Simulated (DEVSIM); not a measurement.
System: Au/ZrO2/p-In0.53Ga0.47As capacitor, at 300 K.

| layer (left to right) | material | thickness (nm) | Na (cm⁻³) |
|---|---|---|---|
| 1 | ZrO2 | 7.60 | - |
| 2 | In0.53Ga0.47As | 4500 | 1.6e16 |

Metal gate on the left, work function 5.1 eV. Fixed charge at the semiconductor interface 0 cm⁻² (in units of +e); no interface traps.

The device is made up for the run: typed textbook-type constants, with dimensions and the other settings drawn at random. Values at 300 K.

| parameter | ZrO2 | In0.53Ga0.47As |
|---|---|---|
| gap (eV) | 5.7 | 0.74 |
| affinity (eV) | 2.6 | 4.51 |
| permittivity | 25 | 13.9 |
| Nc (cm⁻³) | - | 2.1e17 |
| Nv (cm⁻³) | - | 7.7e18 |

DEVSIM, 1D Poisson equation in equilibrium, Boltzmann statistics, complete ionisation; no quantum confinement or tunnelling. Metal contacts follow the ideal Schottky-Mott rule: no Fermi-level pinning, no interface dipoles.

Q: Tabulate band edges, carrier densities and field at 0.3 V on the gate.

A: Energies count from the Fermi level of the right contact; mesh points crowd at the junctions.

| x (μm) | Ec (eV) | Ev (eV) | n (cm⁻³) | p (cm⁻³) | field (V/cm) |
|---|---|---|---|---|---|
| 0.000 | 2.200 | -3.500 | < 1e2 | < 1e2 | 18000 |
| 0.001272 | 2.202 | -3.498 | < 1e2 | < 1e2 | 18000 |
| 0.003497 | 2.206 | -3.494 | < 1e2 | < 1e2 | 18000 |
| 0.005928 | 2.211 | -3.489 | < 1e2 | < 1e2 | 18000 |
| 0.007681 | 0.304 | -0.436 | 1.6e12 | 3.6e11 | 32000 |
| 0.009240 | 0.309 | -0.431 | 1.4e12 | 4.4e11 | 32000 |
| 0.01255 | 0.319 | -0.421 | 9.0e11 | 6.6e11 | 31000 |
| 0.02450 | 0.355 | -0.385 | 2.3e11 | 2.7e12 | 29000 |
| 0.04716 | 0.415 | -0.325 | 2.2e10 | 2.7e13 | 24000 |
| 0.09827 | 0.511 | -0.229 | 5.4e8 | 1.1e15 | 14000 |
| 0.2135 | 0.576 | -0.164 | 4.4e7 | 1.4e16 | 1100 |
| 0.6189 | 0.580 | -0.160 | 3.7e7 | 1.6e16 | ≈ 0 |
| 1.388 | 0.580 | -0.160 | 3.7e7 | 1.6e16 | ≈ 0 |
| 2.849 | 0.580 | -0.160 | 3.7e7 | 1.6e16 | ≈ 0 |
| 3.948 | 0.580 | -0.160 | 3.7e7 | 1.6e16 | ≈ 0 |
| 4.260 | 0.580 | -0.160 | 3.7e7 | 1.6e16 | ≈ 0 |
| 4.395 | 0.580 | -0.160 | 3.7e7 | 1.6e16 | ≈ 0 |
| 4.458 | 0.580 | -0.160 | 3.7e7 | 1.6e16 | ≈ 0 |
| 4.492 | 0.580 | -0.160 | 3.7e7 | 1.6e16 | ≈ 0 |
| 4.501 | 0.580 | -0.160 | 3.7e7 | 1.6e16 | ≈ 0 |
| 4.505 | 0.580 | -0.160 | 3.7e7 | 1.6e16 | ≈ 0 |
| 4.508 | 0.580 | -0.160 | 3.7e7 | 1.6e16 | ≈ 0 |
